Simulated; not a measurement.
The parent structure is KCl in the rock salt structure (space group Fm-3m, No. 225).

```
CELL_PARAMETERS angstrom
      0.00000     3.19072     3.19072
      3.19072     0.00000     3.19072
      3.19072     3.19072     0.00000
ATOMIC_POSITIONS crystal
  K  0.00000 0.00000 0.00000
  Cl 0.50000 0.50000 0.50000
```

Cartesian axes are those of the cell as printed.

Level of theory: PBE, no SOC.

Perturbation: the cell is compressed by 2.00 % along z with no lateral relaxation, atoms relaxed at fixed cell.

Task: How does this affect the energy relative to the base and stress?

Result: The energy grows by 1.6 meV/atom; the stress (xx, yy, zz, yz, xz, xy; compression positive) comes out as (0.13, 0.13, 0.84, 0.00, 0.00, 0.00) GPa.

The cells carry an imposed strain or load. Whether these cells are dynamically stable was not tested.
